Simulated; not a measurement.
**Effect of C vacancy on SiC**

Base system: a 16-atom supercell of SiC in the zinc blende structure (space group F-43m, No. 216; a = 4.356 Å) at its relaxed geometry.

The change: a neutral C vacancy, atoms relaxed at fixed cell, starting from a slightly rattled geometry.

Method: DFT with r2SCAN, PAW potentials and a 500 eV plane-wave cutoff, no spin-orbit coupling. k-mesh 5×5×5 (Γ-centred); smearing 0.01 eV (Fermi–Dirac).

Largest displacement of a host atom from its site in the perfect cell: 0.01 Å
Mean distance from the defect site to its nearest host atoms: 1.89 Å (base 1.89 Å)

Final structure:

```xyz
15
Lattice="0.0000 4.3563 4.3563 4.3563 0.0000 4.3563 4.3563 4.3563 0.0000" Properties=species:S:1:pos:R:3 pbc="T T T"
C      5.4434     5.4456     3.2452
C      5.4434     3.2544     5.4364
C      7.6347     5.4457     5.4364
C      3.2522     5.4456     5.4364
C      5.4434     7.6368     5.4363
C      5.4434     5.4457     7.6277
C      7.6216     7.6238     7.6146
Si    -0.0030    -0.0008    -0.0100
Si     2.1772     2.1794    -0.0100
Si     2.1771    -0.0008     2.1701
Si     4.3551     2.1775     2.1683
Si    -0.0030     2.1794     2.1702
Si     2.1754     4.3575     2.1683
Si     2.1755     2.1776     4.3480
Si     4.3550     4.3572     4.3480
```

Other magnetic orders, which the real material may have, were not ruled out. The cell is small, so the values are those of an ordered compound at a high defect concentration; dilute-limit values will differ. The defect cell is spin-polarised and ends with 0.4 μB, a fractional moment that hangs on the mesh and smearing.
